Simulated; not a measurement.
Most stable of the computed structures of the (111)A surface of zinc-blende AlP (Al plane on top) against the chemical potentials. Δμ(H) counts from half an H2 molecule at 0 K; Δμ(Al) runs from -1.26 eV (P-rich) to 0 (Al-rich), a span set by the bulk's formation energy. Candidates: 2x2 with 1 H on 4 top atoms; 2x2 Al adatom at H3; 2x2 P adatom at T1 (2 Al–P bonds formed) [spin start, no net moment]; 2x2 with 2 H on 4 top atoms [spin, 0.8 μB a cell]; P trimer, 2x2; 2x2 P adatom at T4 (1 P–P bonds broke); 2x2 Al adatom at T1 (2 Al–Al, 1 Al–P bonds formed); 2x2 P adatom at H3; 2x2 Al vacancy; 2x2 Al adatom at T4; 2x2 cell from a buckled start [spin, 2.9 μB a cell]; Al trimer, 2x2 (6 Al–Al, 3 Al–P bonds formed; 3 Al–Al bonds broke); H on every top atom [spin start, no net moment]; relaxed from the ideal Al-terminated 1x1 (like top atoms buckled by 0.7 Å) [spin, 2.9 μB a cell]; 2x2 with 3 H on 4 top atoms. Reservoirs: Al: fcc Al, P: black phosphorus. These are constructed structures in small cells; real faces may alloy, dewet or reconstruct in larger ones, and not all known structures of the face are among them. Slabs of about 17 Å with all that they carry, Fermi-Dirac smearing of 0.025 eV. Bottom of the slabs: H caps. Relaxed from the named starts with such symmetry as they have, on meshes of like density; energies extrapolated to zero smearing; no spin-orbit coupling, no U. Spin-polarised runs, if any, are marked in brackets, and their order is one that fits the cell; the others ran without spin.

Computed with PBE (plane waves to 420 eV, PAW).

```
Δμ(H) (eV)  Δμ(Al) = -1.26 eV            Δμ(Al) = -0.95 eV            Δμ(Al) = -0.63 eV            Δμ(Al) = -0.32 eV             Δμ(Al) = 0.00 eV
----------  -----------------  ---------------------------  ---------------------------  ---------------------------  ---------------------------
-2.0                      ___                P trimer, 2x2               2x2 Al vacancy               2x2 Al vacancy               2x2 Al vacancy
-1.5            P trimer, 2x2                P trimer, 2x2               2x2 Al vacancy               2x2 Al vacancy               2x2 Al vacancy
-1.0            P trimer, 2x2                          ___               2x2 Al vacancy               2x2 Al vacancy               2x2 Al vacancy
-0.5            P trimer, 2x2                P trimer, 2x2               2x2 Al vacancy  2x2 with 3 H on 4 top atoms  2x2 with 3 H on 4 top atoms
0.0             P trimer, 2x2  2x2 with 3 H on 4 top atoms  2x2 with 3 H on 4 top atoms  2x2 with 3 H on 4 top atoms  2x2 with 3 H on 4 top atoms
```

Q: Fill in the missing entries.

A: 
- -2.0, Δμ(Al) = -1.26 eV: P trimer, 2x2
- -1.0, Δμ(Al) = -0.95 eV: P trimer, 2x2
